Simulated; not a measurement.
Start of a relaxation of fcc Al (0 0 1) on tetragonal BaTiO3 (1 0 0) (film strained to the substrate, started from cuts of the bulks and a machine-learned relaxation; slabs Ba3Ti4O11 and Al12, which can lie off the formulas), prepared with a machine-learned potential:

```yaml
crystal:
  lattice:
    - [4.20232, 0.00000, 0.01242]
    - [0.00000, 3.98572, -0.10850]
    - [1.83212, -2.72671, 26.01029]
  atoms:
    - { symbol: Ba, position: [0.93838, 0.99859, 0.11025] }
    - { symbol: Ti, position: [0.46434, 0.43388, 0.03544] }
    - { symbol: O, position: [0.96031, 0.43271, 0.03551] }
    - { symbol: O, position: [0.42229, 0.49993, 0.11295] }
    - { symbol: O, position: [0.46029, 0.93388, 0.03421] }
    - { symbol: Ba, position: [0.86761, 0.13049, 0.26667] }
    - { symbol: Ti, position: [0.42201, 0.56505, 0.18816] }
    - { symbol: O, position: [0.85852, 0.56593, 0.19043] }
    - { symbol: O, position: [0.34130, 0.63183, 0.26878] }
    - { symbol: O, position: [0.37734, 0.06546, 0.19055] }
    - { symbol: Ba, position: [0.79296, 0.26353, 0.42257] }
    - { symbol: Ti, position: [0.34771, 0.69495, 0.34295] }
    - { symbol: O, position: [0.78388, 0.69672, 0.34482] }
    - { symbol: O, position: [0.27560, 0.76461, 0.42351] }
    - { symbol: O, position: [0.30106, 0.19737, 0.34560] }
    - { symbol: Ti, position: [0.25292, 0.82879, 0.49677] }
    - { symbol: O, position: [0.74549, 0.83281, 0.49992] }
    - { symbol: O, position: [0.24501, 0.33286, 0.50217] }
    - { symbol: Al, position: [0.09712, 0.01564, 0.65508] }
    - { symbol: Al, position: [0.61261, 0.50351, 0.64656] }
    - { symbol: Al, position: [0.69881, 0.91613, 0.57268] }
    - { symbol: Al, position: [0.16675, 0.41202, 0.57619] }
    - { symbol: Al, position: [0.00805, 0.18286, 0.80881] }
    - { symbol: Al, position: [0.49552, 0.68422, 0.80505] }
    - { symbol: Al, position: [0.54476, 0.10063, 0.72704] }
    - { symbol: Al, position: [0.03330, 0.59908, 0.73161] }
    - { symbol: Al, position: [0.98077, 0.34737, 0.96328] }
    - { symbol: Al, position: [0.46861, 0.83912, 0.96063] }
    - { symbol: Al, position: [0.49690, 0.26527, 0.88217] }
    - { symbol: Al, position: [0.99498, 0.78050, 0.89106] }
```

Method: PBE (plane waves to 420 eV, PAW). Scalar-relativistic, without spin–orbit coupling; the runs are not spin-polarised. Its k-point mesh 8×8×1, Fermi–Dirac width 0.05 eV.

Held fixed: cell quantities a, b, gamma; free forces relaxed under 0.04 eV/Å.

**Question.** What does it relax into, and how much energy is released?

**Answer.** The energy falls by 0.295 eV, and the end has space group P1.

```yaml
crystal:
  lattice:
    - [4.20224, 0.00049, 0.02760]
    - [0.00019, 3.98440, -0.14921]
    - [1.92552, -2.98944, 26.08204]
  atoms:
    - { symbol: Ba, position: [0.91637, 0.98066, 0.11377] }
    - { symbol: Ti, position: [0.44745, 0.40560, 0.03858] }
    - { symbol: O, position: [0.94781, 0.40218, 0.03523] }
    - { symbol: O, position: [0.40634, 0.47935, 0.11296] }
    - { symbol: O, position: [0.44927, 0.89932, 0.03248] }
    - { symbol: Ba, position: [0.84936, 0.13415, 0.26768] }
    - { symbol: Ti, position: [0.40222, 0.55868, 0.19127] }
    - { symbol: O, position: [0.84176, 0.55659, 0.19029] }
    - { symbol: O, position: [0.32627, 0.63378, 0.26773] }
    - { symbol: O, position: [0.35769, 0.05562, 0.18980] }
    - { symbol: Ba, position: [0.76215, 0.28717, 0.42161] }
    - { symbol: Ti, position: [0.32574, 0.71006, 0.34406] }
    - { symbol: O, position: [0.76415, 0.71101, 0.34515] }
    - { symbol: O, position: [0.25131, 0.78819, 0.42251] }
    - { symbol: O, position: [0.27953, 0.21149, 0.34566] }
    - { symbol: Ti, position: [0.21831, 0.86194, 0.49679] }
    - { symbol: O, position: [0.71494, 0.86540, 0.50022] }
    - { symbol: O, position: [0.21367, 0.36829, 0.50300] }
    - { symbol: Al, position: [0.13955, 0.01825, 0.65269] }
    - { symbol: Al, position: [0.64117, 0.51464, 0.64916] }
    - { symbol: Al, position: [0.68079, 0.93785, 0.57266] }
    - { symbol: Al, position: [0.17756, 0.44150, 0.57640] }
    - { symbol: Al, position: [0.06111, 0.17343, 0.80712] }
    - { symbol: Al, position: [0.56167, 0.67226, 0.80579] }
    - { symbol: Al, position: [0.60033, 0.09430, 0.72833] }
    - { symbol: Al, position: [0.09975, 0.59545, 0.72964] }
    - { symbol: Al, position: [0.98556, 0.32987, 0.96279] }
    - { symbol: Al, position: [0.48651, 0.82611, 0.95905] }
    - { symbol: Al, position: [0.52441, 0.24938, 0.88274] }
    - { symbol: Al, position: [0.02244, 0.75319, 0.88629] }
```
